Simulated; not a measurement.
Start of a relaxation of 3C silicon carbide (1 1 0) on zinc-blende GaSb (1 1 0) (film strained to the substrate, started from cuts of the bulks and a machine-learned relaxation; slabs Ga6Sb6 and C16Si16, which can lie off the formulas), prepared with a machine-learned potential:

```
CELL_PARAMETERS angstrom
      4.39298     0.00000    -0.01997
      4.39298     6.21261    -0.02580
     -1.21911     1.01107    25.96026
ATOMIC_POSITIONS crystal
  Ga 0.84544 0.94996 0.12069
  Ga 0.97514 0.49986 0.02924
  Ga 0.93068 0.91345 0.29207
  Ga 0.88578 0.42874 0.20414
  Ga 0.96062 0.91787 0.47185
  Ga 0.00759 0.38722 0.37124
  Sb 0.34886 0.07311 0.03614
  Sb 0.60756 0.67774 0.11473
  Sb 0.63752 0.17690 0.20593
  Sb 0.67897 0.66341 0.28852
  Sb 0.76043 0.13771 0.37998
  Sb 0.78887 0.64264 0.45459
  C  0.66491 0.38082 0.54668
  C  0.15625 0.88707 0.54451
  C  0.44061 0.12192 0.60552
  C  0.93729 0.62513 0.60450
  C  0.21217 0.86272 0.66362
  C  0.70880 0.36338 0.66423
  C  0.98719 0.60377 0.72324
  C  0.48774 0.10315 0.72345
  C  0.76420 0.34455 0.78262
  C  0.26401 0.84448 0.78271
  C  0.54089 0.08545 0.84252
  C  0.04094 0.58586 0.84238
  C  0.32210 0.82644 0.90161
  C  0.82365 0.32679 0.90084
  C  0.10161 0.56676 0.96218
  C  0.59935 0.06554 0.96221
  Si 0.93409 0.87254 0.60409
  Si 0.43639 0.37389 0.60284
  Si 0.13759 0.13941 0.54871
  Si 0.64445 0.62570 0.54804
  Si 0.48597 0.35358 0.72290
  Si 0.98711 0.85354 0.72278
  Si 0.71123 0.61201 0.66342
  Si 0.20686 0.11414 0.66397
  Si 0.03868 0.83587 0.84169
  Si 0.53864 0.33573 0.84139
  Si 0.26351 0.09443 0.78263
  Si 0.76329 0.59469 0.78245
  Si 0.58753 0.31671 0.95708
  Si 0.08852 0.81781 0.95870
  Si 0.82031 0.57715 0.90136
  Si 0.32064 0.07613 0.90161
```

Method: PBE (plane waves to 420 eV, PAW). Scalar-relativistic, without spin–orbit coupling; the runs are not spin-polarised. Its k-point mesh 6×4×1, Fermi–Dirac width 0.05 eV.

Held fixed: cell quantities a, b, gamma; free forces relaxed under 0.04 eV/Å.

Q: What does it relax into, and how much energy is released?

A: The energy falls by 1.801 eV, and the end has space group P1.

```
CELL_PARAMETERS angstrom
      4.39263    -0.00042    -0.05891
      4.39153     6.21086    -0.18766
     -1.45098     0.49703    25.56477
ATOMIC_POSITIONS crystal
  Ga 0.89927 0.87152 0.11655
  Ga 0.84547 0.52430 0.02106
  Ga 0.96523 0.86905 0.29038
  Ga 0.93491 0.36129 0.20296
  Ga 0.03496 0.86282 0.46143
  Ga 0.01032 0.35827 0.36877
  Sb 0.36189 0.07264 0.03497
  Sb 0.65545 0.62224 0.11966
  Sb 0.67993 0.11833 0.20351
  Sb 0.71067 0.62196 0.28644
  Sb 0.74904 0.12152 0.37666
  Sb 0.76771 0.63303 0.44800
  C  0.66415 0.35904 0.54316
  C  0.17039 0.86236 0.54124
  C  0.44189 0.11082 0.60283
  C  0.93868 0.61185 0.60178
  C  0.20952 0.86214 0.66241
  C  0.70708 0.36319 0.66316
  C  0.98322 0.61318 0.72342
  C  0.48498 0.11302 0.72372
  C  0.75779 0.36351 0.78396
  C  0.25813 0.86342 0.78409
  C  0.53273 0.11332 0.84479
  C  0.03318 0.61384 0.84473
  C  0.30809 0.86318 0.90561
  C  0.80893 0.36278 0.90424
  C  0.07082 0.61458 0.96707
  C  0.59313 0.11524 0.96583
  Si 0.93447 0.86032 0.60124
  Si 0.43509 0.36212 0.60121
  Si 0.11136 0.11723 0.55321
  Si 0.65845 0.60114 0.54356
  Si 0.48318 0.36392 0.72356
  Si 0.98419 0.86230 0.72337
  Si 0.70995 0.61199 0.66276
  Si 0.20605 0.11313 0.66402
  Si 0.03140 0.86383 0.84480
  Si 0.53315 0.36314 0.84447
  Si 0.25698 0.11353 0.78432
  Si 0.75776 0.61338 0.78415
  Si 0.57124 0.37513 0.96536
  Si 0.08075 0.86340 0.96618
  Si 0.80505 0.61446 0.90530
  Si 0.30731 0.11427 0.90564
```
